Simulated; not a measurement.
Effort and miss along a sweep of kpoints.mp_grid.grid: InSe (P1, 4 atoms in the cell)

```yaml
crystal:
  lattice:
    - [2.02334, 1.16818, 8.60852]
    - [-2.02334, 1.16818, 8.60852]
    - [0.00000, -2.33636, 8.60852]
  atoms:
    - { symbol: In, position: [0.11998, 0.10655, 0.10586] }
    - { symbol: In, position: [0.00024, 0.00060, 0.00490] }
    - { symbol: Se, position: [0.61096, 0.62788, 0.61997] }
    - { symbol: Se, position: [0.82652, 0.82266, 0.82698] }
```

Level of theory: HSE06, default PAW files made with PBE (plane waves).

Base settings: basis.ecutwfc = 420 eV; kpoints.mp_grid.grid = 3 3 3; hamiltonian.xc = hse06; hamiltonian.pseudopotentials = {kind: paw} (the program's default PAW files); scf.occupations.method = fixed.

Misses are taken against the tightest run, 4 4 4, which need not be fully converged itself. The energy is the free energy per atom.

Core times come from one kind of shared machine and are given to one figure; runs under 30 s give none.

The starting cell comes from a database of computed structures (which also holds hypothetical and non-ambient phases and stackings), without a prior relaxation at this level. Its atoms were displaced at random from the sites of space group no. 160. The program's pressure includes its estimate of the finite-basis (Pulay) stress.

The runs (kpoints.mp_grid.grid): 1 1 1 | 2 2 2 | 3 3 3 | 4 4 4.

### Question
What does the step from 2 2 2 to 3 3 3 buy?

### Answer
It takes the miss in the energy from 290 to 52 meV/atom, for roughly 3 times the time.

| kpoints.mp_grid.grid | energy less reference (meV/atom) | pressure less reference (GPa) | largest difference in the force on any atom (eV/Å) | core time / reference (rough) |
|---|---|---|---|---|
| 1 1 1 | 2535.72 | 16.96 | 2.997 | – |
| 2 2 2 | 288.20 | 2.02 | 0.188 | 0.1 |
| 3 3 3 | 52.08 | 0.53 | 0.017 | 0.3 |
| 4 4 4 | 0.00 | 0.00 | 0.000 | 1 |

The last two settings still differ by 52 meV/atom, so the table cannot show that the reference is converged.

Keys are those of the program.
